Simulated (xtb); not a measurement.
xtb 6.7.1, GFN2-xTB: Mn(F)(hfac)(NH3)2, charge 0, multiplicity 6, 24 atoms. The geometry is a generated start, not checked to be a minimum at this level.

```json
{
 "run_flags": "--grad",
 "method": "GFN2-xTB",
 "--acc": "1 (default)",
 "--etemp (K)": "300 (default)",
 "basis_functions": "81",
 "valence_electrons": "105"
}
```

```xyz
24

Mn     1.2286     0.1618    -0.9304
F      1.5507     1.8355    -1.6591
F      0.7259     1.5740     3.4581
C     -0.4172     0.9538     3.1522
F     -1.4167     1.7930     3.4535
F     -0.5273    -0.0901     3.9984
C     -0.4341     0.4677     1.6875
C     -1.6881     0.3506     1.0834
C     -1.7887    -0.0342    -0.2572
C     -3.2083     0.0098    -0.8587
F     -3.2238    -0.4119    -2.1255
F     -4.0623    -0.7723    -0.1763
F     -3.7326     1.2435    -0.8442
O     -0.8670    -0.3991    -1.0223
O      0.6859     0.2087     1.1884
H     -2.5764     0.6276     1.6250
N      3.3809    -0.3966    -0.0621
H      3.2217    -0.4647     0.9420
H      3.9413     0.4370    -0.2292
H      3.9153    -1.2067    -0.3569
N      1.3612    -1.3307    -2.7892
H      0.3806    -1.5831    -2.9103
H      1.9084    -2.1853    -2.7645
H      1.6421    -0.7884    -3.6028
```

Charge 0 and multiplicity 6 are set for this test and not shown to be the ground state. GFN-xTB has no spin term: --uhf 5 sets the occupations alone.

One run each on 1 thread. Values of broydamp tried: 0.02, 0.05, 0.1, 0.2, 0.4 (default), 0.6, 0.8, 1.

Task: Which value of broydamp needs the fewest SCC iterations, and what happens away from it?

Result: Fewest SCC iterations, within one of each other: 0.2 with 15, 0.4 (default) with 15. The count rises to 36 at 0.02. All converge to one solution.

```
broydamp       SCC iterations            end
-------------  --------------  -------------
0.02                       36  same solution
0.05                       22  same solution
0.1                        19  same solution
0.2                        15  same solution
0.4 (default)              15  same solution
0.6                        19  same solution
0.8                        20  same solution
1                          26  same solution
```
